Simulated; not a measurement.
**A constructed model of the (111)A surface of zinc-blende GaAs, Ga-terminated, 2x2 O adatom at H3 (bottom of the slab: 3 H on 4 bottom sites)**

Method: PBE (plane waves to 420 eV, PAW).

Model: 36-atom slab, 13.2 Å thick at the start with caps and adatoms (thin: gaps and levels are the slab's own), 3x3x1 mesh, Fermi-Dirac 0.025 eV, dipole correction, 8 atoms held, the rest relaxed; start symmetry kept, larger cells not searched; spin-polarised, ending with about 0.7 μB a cell, a value that depends on the mesh; orders that need a larger cell were not tried, no spin-orbit, no U. The slab shows no gap on its mesh. In PBE it lies 0.12 eV a 1x1 cell over the lowest computed structure of the same composition (2x2 O adatom at T4).

```json
{
 "work_function_of_the_top_face": "4.22 eV",
 "energy_released_by_relaxation": "2.62 eV",
 "cost": "roughly 70 core-minutes"
}
```
